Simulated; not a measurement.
Defect: Cl vacancy in CaCl2 (Pnnm), charge state +1. Computed with PBE, PAW (plane waves to 420 eV).

72-site cell at the relaxed PBE lattice, the Γ point alone, smearing 0.01 eV, spin-restricted, no finite-size correction. Static, classical nuclei. The charge state is imposed; whether it is stable for some Fermi level was not computed. Forms of the defect that were not tried may lie lower.

Image 4 of the converged band (a nearby Cl atom hops onto the vacant site), 0.33 eV above the start, with the true forces in eV/Å:

```xyz
71
Lattice="12.863 0.000 0.000 0.000 12.964 0.000 0.000 0.000 12.584" Properties=species:S:1:pos:R:3:forces:R:3 pbc="T T T"
Ca     3.221     3.359     2.060    0.0527   -0.0289   -0.0042
Ca     3.234     3.198     6.256   -0.0018    0.0032    0.0026
Ca     3.257     3.215    10.480    0.0018   -0.0020   -0.0097
Ca     3.109     9.682     2.110    0.0032    0.0010    0.0010
Ca     3.277     9.852     6.261    0.0087   -0.0016    0.0037
Ca     3.157     9.717    10.465   -0.0015   -0.0091   -0.0010
Ca     9.545     3.268     2.294    0.0562    0.0286    0.0186
Ca     9.675     3.295     6.321   -0.0066   -0.0122    0.0036
Ca     9.801     3.447    10.299    0.0109    0.0003   -0.0091
Ca     9.676     9.685     2.093    0.0086   -0.0074   -0.0020
Ca     9.654     9.711     6.293   -0.0087    0.0067   -0.0065
Ca     9.704     9.709    10.460   -0.0006   -0.0021    0.0050
Ca    -0.011     0.019     0.004    0.0014   -0.0092    0.0004
Ca    -0.044     0.043     4.183    0.0043   -0.0026   -0.0039
Ca    -0.002     0.022     8.385    0.0048    0.0000   -0.0007
Ca    -0.054     6.431    -0.014    0.0191   -0.0097    0.0120
Ca     0.002     6.518     4.215    0.0251    0.0001   -0.0083
Ca     0.140     6.524     8.364   -0.0084    0.0077   -0.0054
Ca     6.357    -0.271    -0.084   -0.0266   -0.0005    0.0099
Ca     6.538    -0.009     4.097   -0.0191    0.0225   -0.0185
Ca     6.456     0.045     8.330    0.0029   -0.0135   -0.0051
Ca     6.419     6.540     0.001    0.0075    0.0001   -0.0053
Ca     6.413     6.532     4.210    0.0060   -0.0041    0.0013
Ca     6.413     6.494     8.389    0.0004   -0.0013   -0.0025
Cl     5.246     1.289     6.188    0.0046    0.0064    0.0040
Cl     5.318     1.319    10.517    0.0093    0.0117   -0.0024
Cl     5.146     7.792     2.101    0.0091   -0.0019   -0.0014
Cl     5.186     7.825     6.296    0.0016    0.0035    0.0010
Cl     5.177     7.803    10.485    0.0001    0.0055   -0.0071
Cl    11.470     1.289     2.047   -0.0043    0.0044   -0.0020
Cl    11.704     1.400     6.309    0.0013   -0.0003   -0.0028
Cl    11.540     1.325    10.514    0.0011    0.0012    0.0012
Cl    11.616     7.736     2.082    0.0041   -0.0066    0.0011
Cl    11.650     7.783     6.313    0.0016    0.0040   -0.0063
Cl    11.616     7.700    10.458   -0.0012    0.0010    0.0036
Cl     1.200     5.176     2.096    0.0140   -0.0124   -0.0016
Cl     1.283     5.170     6.247    0.0029   -0.0014    0.0060
Cl     1.196     5.102    10.502   -0.0039   -0.0018   -0.0043
Cl     1.160    11.665     2.104    0.0030   -0.0047   -0.0029
Cl     1.239    11.726     6.267   -0.0017    0.0046    0.0000
Cl     1.206    11.693    10.489   -0.0028   -0.0002   -0.0020
Cl     7.687     5.245     2.100   -0.0211   -0.0175   -0.0062
Cl     7.663     5.200     6.293    0.0013   -0.0029   -0.0036
Cl     7.651     5.131    10.514    0.0021   -0.0015    0.0019
Cl     7.578    11.461     2.033    0.0242    0.0172   -0.0078
Cl     7.641    11.632     6.264   -0.0007    0.0152   -0.0214
Cl     7.817    11.776    10.434   -0.0061    0.0070    0.0176
Cl     2.102     1.868     0.046    0.0089    0.0084   -0.0063
Cl     2.080     1.891     4.077    0.0036    0.0001    0.0035
Cl     2.032     1.914     8.393   -0.0077   -0.0091   -0.0013
Cl     1.913     8.393    -0.026    0.0053   -0.0008   -0.0020
Cl     1.970     8.456     4.251    0.0086    0.0030    0.0018
Cl     2.010     8.493     8.327    0.0058    0.0018   -0.0071
Cl     6.301     1.695     1.733   -0.2466   -0.0387    0.1140
Cl     8.578     1.812     4.357    0.0090    0.0076   -0.0243
Cl     8.445     2.018     8.427    0.0070    0.0029    0.0024
Cl     8.420     8.434    -0.043    0.0025   -0.0077    0.0041
Cl     8.435     8.405     4.199    0.0060   -0.0035   -0.0098
Cl     8.404     8.425     8.401    0.0047    0.0074   -0.0013
Cl     4.451     4.587    -0.032   -0.0097    0.0067   -0.0070
Cl     4.531     4.480     4.165   -0.0074    0.0124    0.0069
Cl     4.458     4.518     8.367    0.0036    0.0038   -0.0001
Cl     4.290    11.042     0.017   -0.0098   -0.0119   -0.0019
Cl     4.414    11.150     4.083   -0.0009   -0.0050   -0.0097
Cl     4.466    11.083     8.435    0.0049    0.0018   -0.0015
Cl    10.726     4.389     0.071    0.0040    0.0002   -0.0064
Cl    10.873     4.571     4.204    0.0134    0.0133    0.0206
Cl    10.980     4.648     8.288    0.0006    0.0067   -0.0097
Cl    10.877    11.029    -0.004    0.0156    0.0067   -0.0027
Cl    10.846    11.054     4.190    0.0096   -0.0013   -0.0023
Cl    10.921    11.017     8.366   -0.0094   -0.0015   -0.0005
```
